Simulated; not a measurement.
A thermal frame of NiSi2 (fluorite type), cell Si64Ni32, with the crystal as the starting point [in the run: it stayed crystalline; mean temperature 1184 K (target 1170 K); density 4.46 g/cm³, volume +8 % from the start crystal's], from MD with PBE at 1170 K. Method: r2SCAN (plane waves, PAW).

```yaml
plane_wave_cutoff: 500 eV
k-points: one point, (1/4, 1/4, 1/4)
Fermi-Dirac width: 0.101 eV
spin: not polarised; no spin-orbit coupling
```

A check of the k-sampling: on the last frame of the same run a denser mesh moved the PBE forces by 0.045 eV/Å rms, the static pressure by -0.38 GPa and the free energy by -4 meV/atom.

```
CELL_PARAMETERS angstrom
     11.10198     0.00000     0.00000
      0.00000    11.10198     0.00000
      0.00000     0.00000    11.10198
ATOMIC_POSITIONS crystal
  Si 0.13191 0.38184 0.41013
  Si 0.11519 0.12658 0.37152
  Si 0.10409 0.11623 0.12908
  Si 0.11554 0.35671 0.11289
  Si 0.36282 0.34281 0.13867
  Si 0.36021 0.12504 0.12451
  Si 0.34206 0.11496 0.39311
  Si 0.34252 0.37467 0.38902
  Ni 0.95563 0.96851 0.02002
  Ni 0.99220 0.23529 0.26265
  Ni 0.23941 0.98821 0.25022
  Ni 0.24989 0.21748 0.98394
  Si 0.11253 0.34496 0.89381
  Si 0.11278 0.06506 0.91773
  Si 0.10200 0.10613 0.64584
  Si 0.09281 0.34602 0.66011
  Si 0.35225 0.37477 0.65713
  Si 0.34830 0.13182 0.64744
  Si 0.36210 0.09449 0.89581
  Si 0.35491 0.35739 0.89459
  Ni 0.98217 0.95349 0.52782
  Ni 0.99134 0.19613 0.80014
  Ni 0.23854 0.97489 0.74388
  Ni 0.21979 0.25151 0.53028
  Si 0.09820 0.85764 0.35534
  Si 0.08819 0.62048 0.38398
  Si 0.12058 0.59683 0.10715
  Si 0.06915 0.85167 0.13226
  Si 0.37627 0.86112 0.14632
  Si 0.32862 0.62705 0.13367
  Si 0.35351 0.62100 0.38822
  Si 0.35970 0.87253 0.37949
  Ni 0.98299 0.46304 0.00256
  Ni 0.95582 0.72910 0.24439
  Ni 0.22286 0.48904 0.24446
  Ni 0.22885 0.74298 0.02274
  Si 0.09896 0.85991 0.91429
  Si 0.08056 0.60001 0.88431
  Si 0.09540 0.60519 0.63840
  Si 0.11978 0.83067 0.65976
  Si 0.34380 0.87041 0.64119
  Si 0.33373 0.61941 0.61946
  Si 0.34752 0.60328 0.90365
  Si 0.34498 0.86066 0.88576
  Ni 0.98403 0.46841 0.53633
  Ni 0.96266 0.74449 0.79326
  Ni 0.21561 0.47713 0.77369
  Ni 0.21298 0.72727 0.50968
  Si 0.60477 0.33438 0.37119
  Si 0.62080 0.09009 0.38990
  Si 0.61954 0.11132 0.14032
  Si 0.59893 0.35446 0.12293
  Si 0.83878 0.34278 0.14028
  Si 0.84873 0.09772 0.15473
  Si 0.87392 0.10752 0.40254
  Si 0.85664 0.32720 0.37289
  Ni 0.49429 0.98689 0.00080
  Ni 0.48677 0.22484 0.25389
  Ni 0.72739 0.98734 0.25934
  Ni 0.72694 0.24392 0.01501
  Si 0.60175 0.37871 0.88713
  Si 0.59680 0.11934 0.88116
  Si 0.60620 0.11288 0.65284
  Si 0.60710 0.37993 0.62224
  Si 0.84761 0.34716 0.66521
  Si 0.86199 0.10513 0.65420
  Si 0.84784 0.09657 0.90905
  Si 0.84622 0.33877 0.89180
  Ni 0.46163 0.97685 0.52736
  Ni 0.51035 0.25263 0.75670
  Ni 0.72814 0.00782 0.77525
  Ni 0.73070 0.22478 0.50673
  Si 0.59718 0.86167 0.39236
  Si 0.60447 0.61170 0.36951
  Si 0.58245 0.58848 0.15436
  Si 0.61384 0.85695 0.12282
  Si 0.81787 0.84757 0.12837
  Si 0.85765 0.58278 0.16875
  Si 0.86922 0.60830 0.39799
  Si 0.84509 0.86395 0.38279
  Ni 0.48569 0.47218 0.01308
  Ni 0.48893 0.74755 0.26832
  Ni 0.71618 0.46116 0.26135
  Ni 0.72205 0.69779 0.02875
  Si 0.59417 0.88237 0.86659
  Si 0.59425 0.60785 0.89812
  Si 0.60612 0.60063 0.65589
  Si 0.58330 0.85904 0.63999
  Si 0.87737 0.84544 0.65362
  Si 0.83781 0.60428 0.65326
  Si 0.87383 0.59838 0.91034
  Si 0.84246 0.86254 0.90171
  Ni 0.46091 0.47871 0.51585
  Ni 0.44794 0.71240 0.76252
  Ni 0.73249 0.50565 0.78760
  Ni 0.75397 0.75308 0.52792
```

Problem. Give the forces on atoms 1, 10, 11, 36, 56, 58, 64, 65, 68, 81 (eV/Å).

Solution. 
| atom | Fx Fy Fz |
|---|---|
| Si1 | -2.568 0.048 -1.017 |
| Ni10 | -0.200 -0.136 -1.260 |
| Ni11 | -0.511 0.410 -0.097 |
| Ni36 | -0.418 1.245 -1.412 |
| Si56 | -0.433 2.016 0.915 |
| Ni58 | -0.568 -0.358 0.559 |
| Si64 | 0.126 -1.323 0.193 |
| Si65 | 0.353 0.127 -0.881 |
| Si68 | 0.995 0.898 -0.397 |
| Ni81 | -2.298 0.898 0.732 |
